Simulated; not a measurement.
zinc-blende CdTe (0 0 1) on zinc-blende HgTe (0 0 1) (film strained to the substrate, started from cuts of the bulks and a machine-learned relaxation; metallic at this level, with no gap by band count)

A periodic stack without vacuum, zinc-blende CdTe (0 0 1) on zinc-blende HgTe (0 0 1) (film strained to the substrate, started from cuts of the bulks and a machine-learned relaxation; metallic at this level, with no gap by band count): substrate slab Hg4Te4, film Cd4Te4, surface cells [[1, 0], [1, 1]] and [[1, 0], [1, 1]], film strained by +0.4 and +0.4 %, outermost planes Te/Hg and Te/Cd as cut, which need not be the usual terminations and can put a slab off its formula.

The start was prepared with a machine-learned potential, and the result is one local minimum, with the in-plane cell held and forces under 0.04 eV/Å; the film can end far from its bulk form.

Level of theory: PBE (plane waves to 420 eV, PAW). Scalar-relativistic, without spin–orbit coupling. Its k-point mesh 5×5×1, Fermi–Dirac width 0.05 eV.

- interface area: 22.1 Å²
- period: 26.47 Å
- gaps between the outermost planes at the two interfaces: 1.67 and 1.64 Å
- Hg–Te contacts across the interfaces within 1.22 times the sum of covalent radii: 2, mean 2.88 Å
- Cd–Te contacts across the interfaces within 1.22 times the sum of covalent radii: 2, mean 2.87 Å
- two interfaces: alike in bonding, each a Te plane with Hg on one side and Cd on the other; the Hg–Te and Cd–Te contacts above differ only by which slab that Te plane was counted in
- spin-polarised check at this geometry: falls back to no moment

```
CELL_PARAMETERS angstrom
      4.70006     0.00175    -0.13363
      0.00304     4.69873     0.16970
      0.76591    -0.96019    26.44159
ATOMIC_POSITIONS crystal
  Hg 0.79217 0.96010 0.21907
  Hg 0.29151 0.45772 0.09344
  Hg 0.79229 0.96031 0.47041
  Hg 0.28981 0.45655 0.34478
  Te 0.79141 0.45926 0.15624
  Te 0.29114 0.95800 0.03051
  Te 0.79030 0.45992 0.40759
  Te 0.29175 0.95751 0.28192
  Cd 0.79174 0.95895 0.71980
  Cd 0.29148 0.45840 0.59552
  Cd 0.79137 0.95849 0.96839
  Cd 0.29116 0.45853 0.84404
  Te 0.79122 0.45869 0.65759
  Te 0.29326 0.95850 0.53334
  Te 0.79100 0.45843 0.90624
  Te 0.29146 0.95845 0.78192
```
